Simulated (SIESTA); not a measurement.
**A self-consistent single point of KF (Fm-3m, 2 atoms in the cell) with SIESTA**

Level of theory: GGA PBE, numerical atomic orbitals DZP, PseudoDojo PBE standard norm-conserving potentials (rewritten from UPF to PSML) run with SIESTA.

This input was run:

```
# files in the folder: K.psml F.psml (PseudoDojo PBE standard)
SystemName  KF
SystemLabel kf

NumberOfAtoms                2
NumberOfSpecies              2
%block ChemicalSpeciesLabel
  1 19 K
  2 9 F
%endblock ChemicalSpeciesLabel
LatticeConstant              3.756537 Ang
%block LatticeVectors
     0.000000000    0.707106838    0.707106838
     0.707106838    0.000000000    0.707106838
     0.707106838    0.707106838    0.000000000
%endblock LatticeVectors
AtomicCoordinatesFormat      Bohr
%block AtomicCoordinatesAndAtomicSpecies
     0.000000000    0.000000000    0.000000000  1
     5.019628482    5.019628482    5.019628482  2
%endblock AtomicCoordinatesAndAtomicSpecies

XC.functional                GGA
XC.authors                   PBE
PAO.BasisSize                DZP
PAO.EnergyShift              0.01 Ry
MeshCutoff                   300 Ry
%block kgrid.MonkhorstPack
    6   0   0  0.0
    0   6   0  0.0
    0   0   6  0.0
%endblock kgrid.MonkhorstPack
OccupationFunction           FD
ElectronicTemperature        10 K

MaxSCFIterations             150
SCF.Mixer.Method             Broyden
SCF.Mixer.Weight             0.25
SCF.Mixer.History            8
SCF.DM.Tolerance             1.0E-05
Diag.ParallelOverK           true
WriteForces                  true
```

Output (repeated stretches shortened):

```
reinit: Reading from file input.fdf

reinit: System Name: KF
reinit: System Label: kf

coor:   Atomic-coordinates input format  =     Cartesian coordinates
coor:                                            (in Bohr units)

siesta: Atomic coordinates (Bohr) and species
siesta:      0.00000   0.00000   0.00000  1        1
siesta:      5.01963   5.01963   5.01963  2        2

siesta: System type = bulk

initatomlists: Number of atoms, orbitals, and projectors:      2    22    31

siesta: ******************** Simulation parameters ****************************
redata: Spin configuration                          = none
redata: Time-Reversal Symmetry                      = T
redata: Number of Atomic Species                    =        2
redata: Mesh Cutoff                                 =   300.0000 Ry
redata: Net charge of the system                    =     0.0000 |e|
redata: Min. number of SCF Iter                     =        0
redata: Max. number of SCF Iter                     =      150
redata: SCF convergence failure will abort job
redata: SCF mix quantity                            = Hamiltonian
redata: Mix DM or H after convergence               =   F
redata: Recompute H after scf cycle                 =   F
redata: Mix DM in first SCF step                    =   T
redata: No kicks to SCF
redata: DM Mixing Weight for Kicks                  =     0.5000
redata: Require Harris convergence for SCF          =   F
redata: Harris energy tolerance for SCF             =     0.000100 eV
redata: Require DM convergence for SCF              =   T
redata: DM tolerance for SCF                        =     0.000010
redata: Require EDM convergence for SCF             =   F
redata: EDM tolerance for SCF                       =     0.001000 eV
redata: Require H convergence for SCF               =   T
redata: Hamiltonian tolerance for SCF               =     0.001000 eV
redata: Require (free) Energy convergence for SCF   =   F
redata: (free) Energy tolerance for SCF             =     0.000100 eV
redata: Using DFT-D3 dispersion                     =   F
redata: Using Saved Data (generic)                  =   F
redata: Method of Calculation                       = Diagonalization
redata: Electronic Temperature                      =    10.0000 K
redata: Number of TDED substeps                     =        3
redata: Dynamics option                             = Single-point calculation
redata: Save all siesta data in one NC              =   F
redata: ***********************************************************************

%block SCF.Mixers
  Broyden
%endblock SCF.Mixers

%block SCF.Mixer.Broyden
  # Mixing method
  method broyden

  # Mixing options
  weight 0.2500
  weight.linear 0.2500
  weight.prime 0.2500
  history 8
%endblock SCF.Mixer.Broyden

DM_history_depth set to one: no extrapolation allowed by default for geometry relaxation
Size of DM history Fstack: 1
Total number of electrons:    16.000000
Total ionic charge:    16.000000

* ProcessorY, Blocksize:    1  23

* Orbital distribution balance (max,min):    22    22

k-point displ. along   1 input, could be:     0.00    0.50
k-point displ. along   2 input, could be:     0.00    0.50
k-point displ. along   3 input, could be:     0.00    0.50
 Kpoints in:          144 . Kpoints trimmed:          132

siesta: k-grid: Number of k-points = 132
siesta: k-points from Monkhorst-Pack grid
siesta: k-cutoff (effective) =    11.270 Ang
siesta: k-point supercell and displacements
siesta: k-grid:     6     0     0      0.000
siesta: k-grid:     0     6     0      0.000
siesta: k-grid:     0     0     6      0.000

diag: Algorithm                                     = D&C
diag: Parallel over k                               =   F
diag: Use parallel 2D distribution                  =   F
diag: Parallel block-size                           = 23
diag: Parallel distribution                         =     1 x     1
diag: Used triangular part                          = Lower
diag: Absolute tolerance                            =  0.100E-15
diag: Orthogonalization factor                      =  0.100E-05
diag: Memory factor                                 =  1.0000

superc: Internal auxiliary supercell:     7 x     7 x     7  =     343
superc: Number of atoms, orbitals, and projectors:    686   7546  10633

                        Single-point calculation

superc: Internal auxiliary supercell:     7 x     7 x     7  =     343
superc: Number of atoms, orbitals, and projectors:    686   7546  10633

outcell: Unit cell vectors (Ang):
        0.000000    2.656273    2.656273
        2.656273    0.000000    2.656273
        2.656273    2.656273    0.000000

outcell: Cell vector modules (Ang)   :    3.756537    3.756537    3.756537
outcell: Cell angles (23,13,12) (deg):     60.0000     60.0000     60.0000
outcell: Cell volume (Ang**3)        :     37.4842
new_DM -- step:     1
Initializing Density Matrix...

Attempting to read DM from file... Failed...
DM filled with atomic data:

InitMesh: MESH = 32 x 32 x 32 = 32768
InitMesh: Mesh cutoff (required, used) =   300.000   300.828 Ry

stepf: Fermi-Dirac step function

        iscf     Eharris(eV)        E_KS(eV)     FreeEng(eV)     dDmax    Ef(eV) dHmax(eV)
   scf:    1    -1487.731676    -1489.180769    -1489.180769  0.638630-10.158531  7.714336
   scf:    2    -1490.610557    -1490.003611    -1490.003611  0.183590 -6.917457  2.963323
   scf:    3    -1490.214418    -1490.162050    -1490.162050  0.152192 -3.698098  0.601651
   scf:    4    -1490.167969    -1490.169264    -1490.169264  0.087534 -4.154329  0.463158
   scf:    5    -1490.171194    -1490.170262    -1490.170262  0.003485 -4.185768  0.381350
   scf:    6    -1490.170522    -1490.170392    -1490.170392  0.000755 -4.181405  0.367597
   scf:    7    -1490.171925    -1490.171190    -1490.171190  0.005366 -4.174520  0.285759
   scf:    8    -1490.172964    -1490.172207    -1490.172207  0.010962 -4.165623  0.120245
   scf:    9    -1490.172536    -1490.172424    -1490.172424  0.006956 -4.161007  0.015881
   scf:   10    -1490.172429    -1490.172427    -1490.172427  0.001062 -4.160429  0.000092
   scf:   11    -1490.172427    -1490.172427    -1490.172427  0.000011 -4.160398  0.000064
   scf:   12    -1490.172427    -1490.172427    -1490.172427  0.000004 -4.160386  0.000047

SCF Convergence by DM+H criterion
max |DM_out - DM_in|         :     0.0000040704
max |H_out - H_in|      (eV) :     0.0000465080
SCF cycle converged after 12 iterations

Using DM_out to compute the final energy and forces

siesta: E_KS(eV) =            -1490.1724

siesta: E_KS - E_eggbox =     -1490.1724

siesta: Atomic forces (eV/Ang):
     1   -0.000000   -0.000000   -0.000000
     2    0.000000    0.000000    0.000000
   Tot    0.000000    0.000000    0.000000
   Max    0.000000
   Res    0.000000    sqrt( Sum f_i^2 / 3N )
   Max    0.000000    constrained

Stress tensor Voigt[x,y,z,yz,xz,xy] (kbar):       10.26       10.26       10.26       -0.07       -0.07       -0.07
(Free)E + p*V (eV/cell)    -1490.4126
Target enthalpy (eV/cell)    -1490.1724

siesta: Program's energy decomposition (eV):
siesta: Ebs     =      -294.652424
siesta: Eions   =      2638.946611
siesta: Ena     =       695.090676
siesta: Ekin    =       726.963505
siesta: Enl     =        42.889476
siesta: Eso     =         0.000000
siesta: Edftu   =         0.000000
siesta: DEna    =        10.617457
siesta: DUscf   =         0.788153
siesta: DUext   =         0.000000
siesta: Ex      =      -307.112091
siesta: Ec      =       -20.462993
siesta: Exc     =      -327.575084
siesta: Eharris =     -1490.172427
siesta: Etot    =     -1490.172427
siesta: FreeEng =     -1490.172427

siesta: Stress tensor (static) (eV/Ang**3):
siesta:     0.006406   -0.000045   -0.000045
siesta:    -0.000045    0.006406   -0.000045
siesta:    -0.000045   -0.000045    0.006406

siesta: Cell volume =         37.484189 Ang**3

siesta: Pressure (static):
siesta:                Solid            Molecule  Units
siesta:          -0.00006977         -0.00006977  Ry/Bohr**3
siesta:          -0.00640601         -0.00640602  eV/Ang**3
siesta:         -10.26356719        -10.26357269  kBar
```

The run converged in 12 iterations.

The starting cell comes from a database of computed structures (which also holds hypothetical and non-ambient phases and stackings), without a prior relaxation at this level. Its lattice was rescaled by a random factor within 2.5 % of one. Values carry the incompleteness of an atom-centred basis.
